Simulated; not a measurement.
HgSe (P3₂21, No. 154, 6 atoms in the cell; start mp-1018722; a measured phase of this formula has another space group) was calculated with PBE0 (PAW).

The input as run:

Input:
```yaml
crystal:
  lattice:
    - [3.6889460665, -2.1298770708, 0.0012278849]
    - [3.6889460665, 2.1298770708, 0.0012278849]
    - [-0.0037682654, 0.0, 9.6687564885]
  atoms:
    - { symbol: Hg, position: [0.3259842956, 0.6740157044, 0.0] }
    - { symbol: Hg, position: [-0.0001699092, 0.3262983707, 0.6666683331] }
    - { symbol: Hg, position: [0.6737016293, 1.0001699092, 0.3333316669] }
    - { symbol: Se, position: [0.4732771864, 0.5267228136, 0.5] }
    - { symbol: Se, position: [0.9998170452, 0.4736302474, 0.1666622711] }
    - { symbol: Se, position: [0.5263697526, 0.0001829548, 0.8333377289] }
basis:
  ecutwfc: 460
  ecutrho_ratio: 4
  xc_grid: 2
kpoints:
  mp_grid: { grid: [6, 6, 4] }
hamiltonian:
  xc: pbe0
  dispersion: none
  pseudopotentials: { paw: { folder: ./paw }, kind: paw }
scf:
  occupations: { method: fermi_dirac, width: 0.01 }
  convergence: { dr2_threshold: 0.0000000006 }
output:
  forces: true
  stress: true
  eigenvalues: true
```

From the output:

```
WARN output.stress: scf.exx.energy_threshold = 1e-6 eV is looser than the 6e-8 eV advised for a stress under a hybrid functional (1e-8 eV for each atom of the …
Crystal: 6 atoms, lattice volume = 151.935 Å³
Basis set: ecut = 460 eV, 3435 PW (Γ), exchange–correlation on 60×60×144 points (8 copies of the dense FFT grid, shifted against one another)
Bands: 65, of which v1, the nominal top of the filled ones, is band 54 counted from 1 (53 counted from 0)
Symmetry: 2 space group operations
Space group: C2 (ITA 5), of the structure as read, at distance tolerance 5.3e-5 Å
k-points: 47 of 144 (time reversal used)
Initial density: superposition of atomic densities (chi_scale 0.1, normalization cell, long waves kept (reshape's long-wave potential 0.00 eV rms))
Functional: x = pbe(κ = 0.804, μ = 0.2195149727645171), c = pbe(β = 0.06672455060314922), warm-up for x = 0.75 pbe(κ = 0.804, μ = 0.2195149727645171) + 0.25 exact, c = pbe(β = 0.06672455060314922)
SCF iter   1: F=—  HF=-57855.228827 eV  |F-HF|=—  |Δ(HF+E_count)|=         —  Δρ=3.26e-2  dr2=1.18e0
SCF iter   2: F=—  HF=-57854.978257 eV  |F-HF|=—  |Δ(HF+E_count)|=   2.51e-1  Δρ=1.49e-2  dr2=2.48e-1
  ...
Crystal: 6 atoms, lattice volume = 151.935 Å³
Initial density: handed on by an earlier stage of this run
Functional: x = 0.75 pbe(κ = 0.804, μ = 0.2195149727645171) + 0.25 exact, c = pbe(β = 0.06672455060314922)
Crystal: 6 atoms, lattice volume = 151.935 Å³
Crystal: 6 atoms, lattice volume = 151.935 Å³
SCF iter   2: F=—  HF=-57860.230755 eV  |F-HF|=—  |Δ(HF+E_count)|=   2.08e-9  Δρ=7.08e-7  dr2=6.04e-10
SCF iter   3: F=-57860.230755 eV  HF=-57860.230755 eV  |F-HF|=1.02e-10  |Δ(HF+E_count)|=   3.19e-9  Δρ=4.88e-7  dr2=1.95e-10
SCF 4 converged in 3 iterations: F = -57860.230755 eV  dr2 = 1.95e-10
Free energy (F): -57860.230755 eV
Internal energy: -57860.230755 eV  (E = F + TS)
E sigma→0 (E₀):  -57860.230755 eV
Fermi energy:    10.083780 eV
--- Stress (GPa, compression-positive) ---
        1.742701       0.000000       0.001007
        0.000000       1.743074       0.000000
        0.001007       0.000000       1.702790
  P = ⅓ Tr σ = 1.7295 GPa (17.295 kbar)
```

The PAW data were made under PBE.

Note: cell and atoms aren't relaxed at this level (pressure 1.7 GPa).

A start named mp-… is a Materials Project structure, which need not be a measured phase.
